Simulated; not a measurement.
## A computed series for BaZrO3: response to strain

Consider BaZrO3 in the cubic perovskite structure (space group Pm-3m, No. 221; a = 4.2272 Å). Axes: x, y, z lie along the cube axes.

Strains are applied to the cell and any free atomic positions relax.

The values are results of Kohn–Sham DFT with the PBE functional, run with PAW and 420 eV plane waves, no spin-orbit coupling, not measurements.

Notes on the quantities. pressure: mean of the normal stresses, compression positive.

```
change                          smallest direct gap   pressure  band gap
------------------------------  -------------------  ---------  --------
base                                        3.40 eV   0.01 GPa   3.18 eV
uniaxial strain ε_zz = +0.60 %              3.39 eV          …   3.15 eV
uniaxial strain ε_zz = +1.20 %              3.37 eV  -1.70 GPa   3.12 eV
uniaxial strain ε_zz = +1.80 %                    …          …   3.10 eV
uniaxial strain ε_zz = +2.40 %              3.33 eV  -3.23 GPa   3.07 eV
uniaxial strain ε_zz = +3.00 %              3.31 eV  -3.94 GPa   3.04 eV
```

Question: Fill in the withheld entries from the trend.

Answer: 
- uniaxial strain ε_zz = +0.60 %, pressure: -0.87 GPa
- uniaxial strain ε_zz = +1.80 %, smallest direct gap: 3.35 eV
- uniaxial strain ε_zz = +1.80 %, pressure: -2.48 GPa

Semilocal Kohn–Sham gaps tend to fall short of experiment. Whether these cells are dynamically stable was not tested.
